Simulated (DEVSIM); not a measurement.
Structure: Mo/ZrO2/SiO2/n-Si capacitor, at 250 K.

| layer (left to right) | material | thickness (nm) | Nd (cm⁻³) |
|---|---|---|---|
| 1 | ZrO2 | 14.0 | - |
| 2 | SiO2 | 0.580 | - |
| 3 | Si | 4900 | 1.4e16 |

Metal gate on the left, work function 4.6 eV. Fixed charge at the semiconductor interface 0 cm⁻² (in units of +e); no interface traps.

This is a model device: material constants are rounded textbook-type values typed into the input, and sizes, dopings and lifetimes were drawn at random. Values at 300 K; Nc and Nv go as T^1.5, mobilities as T to minus their exponent, the gap by Varshni's rule with the affinity fixed.

```csv
parameter,ZrO2,SiO2,Si
gap (eV),5.7,9,1.124
affinity (eV),2.6,0.9,4.05
permittivity,25,3.9,11.7
Nc (cm⁻³),-,-,2.86e19
Nv (cm⁻³),-,-,3.1e19
Varshni α (eV/K),-,-,0.000473
Varshni β (K),-,-,636
```

DEVSIM, 1D Poisson equation in equilibrium, Boltzmann statistics, complete ionisation; no quantum confinement or tunnelling. Metal contacts follow the ideal Schottky-Mott rule: no Fermi-level pinning, no interface dipoles.

The substrate doping was swept, all else fixed.

```json
[
 {"substrate doping (cm^-3)": "7e14", "flat-band voltage (V)": "0.33", "minimum of the low-frequency capacitance (μF/cm²)": "0.0101", "threshold voltage (band bending 2φF) (V)": "-0.37"},
 {"substrate doping (cm^-3)": "1.4e15", "flat-band voltage (V)": "0.34", "minimum of the low-frequency capacitance (μF/cm²)": "0.0139", "threshold voltage (band bending 2φF) (V)": "-0.39"},
 {"substrate doping (cm^-3)": "2.8e15", "flat-band voltage (V)": "0.36", "minimum of the low-frequency capacitance (μF/cm²)": "0.0192", "threshold voltage (band bending 2φF) (V)": "-0.41"},
 {"substrate doping (cm^-3)": "7e15", "flat-band voltage (V)": "0.38", "minimum of the low-frequency capacitance (μF/cm²)": "0.0298", "threshold voltage (band bending 2φF) (V)": "-0.44"},
 {"substrate doping (cm^-3)": "1.4e16", "flat-band voltage (V)": "0.39", "minimum of the low-frequency capacitance (μF/cm²)": "0.0401", "threshold voltage (band bending 2φF) (V)": "-0.48"},
 {"substrate doping (cm^-3)": "2.8e16", "flat-band voltage (V)": "0.41", "minimum of the low-frequency capacitance (μF/cm²)": "0.0547", "threshold voltage (band bending 2φF) (V)": "-0.51"}
]
```

From the first row to the last the flat-band voltage goes from 0.33 to 0.41. From the first row to the last the minimum of the low-frequency capacitance goes from 0.0101 to 0.0547.
